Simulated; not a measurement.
**Formation energy of V3Si (A15 (Cr3Si type), Pm-3n) from the elements: levels of theory**

Subject: the formation energy of V3Si (A15 (Cr3Si type), Pm-3n) from the elements. Reaction: Si (diamond) + 3 V (bcc) → V3Si (A15 (Cr3Si type)). The sign is products less reactants. The value is per atom of the solid.

V3Si (A15 (Cr3Si type), Pm-3n), 8 atoms in the cell; spin state with PBE: no moments. Conventional cell: a = b = c = 4.7023 Å, α = β = γ = 90.00°.

The program with PAW potentials; structures come from PBE relaxations, nuclei static, no net charge. The program runs with its PAW set soft_1. Other levels take these structures. The lattices are those relaxed with PBE, so at other levels the solids can be strained, which adds to the spread. A dispersion term (D3(BJ), or D4 for r2SCAN) was computed beside these levels and is taken off wherever the name lacks it. Space groups of crystals are read within 0.01 Å.

| Functional | value (eV/atom) |
|---|---|
| PBE | -0.47 |
| PBE+D3(BJ) | -0.53 |
| LDA | -0.52 |
| PBEsol | -0.52 |
| RPBE | (withheld) |

Question: Complete the blanks.

Answer: 
- RPBE, value (eV/atom): -0.45

The levels shown span 0.08 eV/atom, from PBE+D3(BJ) (-0.53) to RPBE (-0.45).
